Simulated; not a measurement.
Input and output of a self-consistent single point for MgBe4Cu (F-43m, 6 atoms in the cell) (unnamed code).

Level of theory: PBEsol, default PAW files made with PBE (plane waves; the unnamed code).

```xyz
6
Lattice="0.0000 3.0497 3.0497 3.0497 0.0000 3.0497 3.0497 3.0497 0.0000" Properties=species:S:1:pos:R:3 pbc="T T T"
Mg     0.0000     0.0000     0.0000
Be     2.2961     2.2961     2.2961
Be     2.2961     3.8033     3.8033
Be     3.8033     3.8033     2.2961
Be     3.8033     2.2961     3.8033
Cu     4.5746     4.5746     4.5746
```

Reference input (self-consistent single point, DFT, PBEsol, plane waves, default PAW files made with PBE): basis.ecutwfc = 420 eV; kpoints.mp_grid.grid = 6 6 6; hamiltonian.xc = pbesol; hamiltonian.pseudopotentials = {kind: paw} (the program's default PAW files); scf.occupations.method = fermi_dirac; scf.occupations.width = 0.1 eV. This run's input differs from it in these lines:

Unnamed-code input:
```diff
@@ -21,3 +21,3 @@
 scf:
-  occupations: { method: fermi_dirac, width: 0.1 }
+  occupations: { method: fermi_dirac, width: 0.002 }
 output:
```

Output, abridged:

```
SCF iter   1: F=—  HF=-8862.332864 eV  |F-HF|=—  |Δ(HF+E_count)|=         —  Δρ=6.05e-3  dr2=1.07e-2  ethr=1.77e-3  ⟨swp⟩=6.7  Hψ=1965  notcnv=0
all-band conjugate gradients solve this SCF's bands
preconditioner: auto → none
SCF iter   2: F=—  HF=-8862.329021 eV  |F-HF|=—  |Δ(HF+E_count)|=   3.84e-3  Δρ=1.09e-3  dr2=5.10e-4  ethr=2.89e-5  ⟨swp⟩=2.0  Hψ=868  notcnv=0  defer=28
   [... lines left out ...]
SCF iter   4: F=—  HF=-8862.328816 eV  |F-HF|=—  |Δ(HF+E_count)|=   3.19e-5  Δρ=9.48e-5  dr2=3.54e-6  ethr=1.67e-7  ⟨swp⟩=2.0  Hψ=727  notcnv=0  defer=28
iter 5 did not close the SCF: its close was put off for the readings that it lacked (scf_convergence_deferred on its scf_iter line)
SCF iter   5: F=-8862.328814 eV  HF=-8862.328815 eV  |F-HF|=2.06e-8  |Δ(HF+E_count)|=   1.27e-6  Δρ=9.85e-6  dr2=2.92e-8  ethr=9.56e-9  ⟨swp⟩=2.0  Hψ=652  notcnv=0  defer=28
SCF iter   6: F=-8862.328815 eV  HF=-8862.328815 eV  |F-HF|=2.86e-10  |Δ(HF+E_count)|=   2.39e-9  Δρ=8.85e-7  dr2=3.86e-10  ethr=7.88e-11  ⟨swp⟩=5.5  Hψ=1759  notcnv=0
SCF 1 converged in 6 iterations: F = -8862.328815 eV  dr2 = 3.86e-10
Free energy (F): -8862.328815 eV
Internal energy: -8862.328690 eV  (E = F + TS)
E sigma→0 (E₀):  -8862.328752 eV
Entropy (-TS):   -0.000125 eV (-0.021 meV/atom)
Fermi energy:    10.608680 eV
--- Forces (eV/Å), atoms counted from 1 ---
  atom   1  Mg    -0.00000000    -0.00000000    -0.00000000
  atom   2  Be    -0.01677501    -0.01677501    -0.01677501
  atom   3  Be    -0.01677501     0.01677501     0.01677501
  atom   4  Be     0.01677501     0.01677501    -0.01677501
  atom   5  Be     0.01677501    -0.01677501     0.01677501
  atom   6  Cu    -0.00000000     0.00000000     0.00000000
--- Stress (GPa, compression-positive) ---
        6.424055      -0.000000      -0.000000
       -0.000000       6.424055       0.000000
        0.000000       0.000000       6.424055
  P = ⅓ Tr σ = 6.4241 GPa (64.241 kbar)
  The stress holds the Pulay correction. Without it, at fixed plane waves, as pw.x and ABINIT print it: P = 6.3891 GPa
```

The run converged in 6 iterations. Against the reference run the free energy rises by 2.4 meV/atom, the pressure hardly changes (6.45 to 6.42 GPa) and the largest force goes from 0.019 to 0.029 eV/Å. The compound is a metal, and a width of 0.002 eV is too narrow for a 6 × 6 × 6 mesh, so the change in force may come from the coarse mesh; only a denser one would tell. The full log also holds: “iter 5 did not close the SCF: its close was put off for the readings that it lacked (scf_convergence_deferred on its scf_iter line)”.

The starting cell comes from a database of computed structures (which also holds hypothetical and non-ambient phases and stackings), without a prior relaxation at this level. Its lattice was rescaled by a random factor within 2.5 % of one. Spin polarisation is off. With a pressure of about 6 GPa the cell is away from its equilibrium volume at this level. The unnamed code's pressure includes its estimate of the finite-basis (Pulay) stress.
